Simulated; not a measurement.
Take Mo in the bcc (W type) structure (space group Im-3m, No. 229; a = 3.1608 Å) as the base.

The other end (x = 1) is W in the bcc (W type) structure (space group Im-3m, No. 229): 16.13 Å³/atom, gap zero.

Level of theory: PBE (PAW, scalar-relativistic without spin-orbit coupling), earlier PAW set.

Base values:

```
Quantity            Value
---------------  --------
Band gap             zero
Volume per atom  15.79 Å³
```

Perturbation: a fraction x = 0.75 of the Mo sites is given to W, ordered in a cell of 4 atoms (starting symmetry Cmmm) and fully relaxed.

Starting cell:

```
CELL_PARAMETERS angstrom
     -1.58898     1.58898    -1.58898
      1.58898    -1.58898    -1.58898
     -6.35592    -6.35592     0.00000
ATOMIC_POSITIONS crystal
  Mo 0.00000 0.00000 0.00000
  W  0.50000 0.50000 0.75000
  W  0.00000 0.00000 0.50000
  W  0.50000 0.50000 0.25000
```

Task: What does the calculation give for the band gap and volume per atom after the change?

Result: The band gap is still zero; the volume per atom increases by 0.27 Å³, from 15.79 Å³ to 16.06 Å³.

These are small ordered cells, not random alloys; other orderings at the same x differ. Stability against distortions was not tested. The final runs are not spin-polarised.
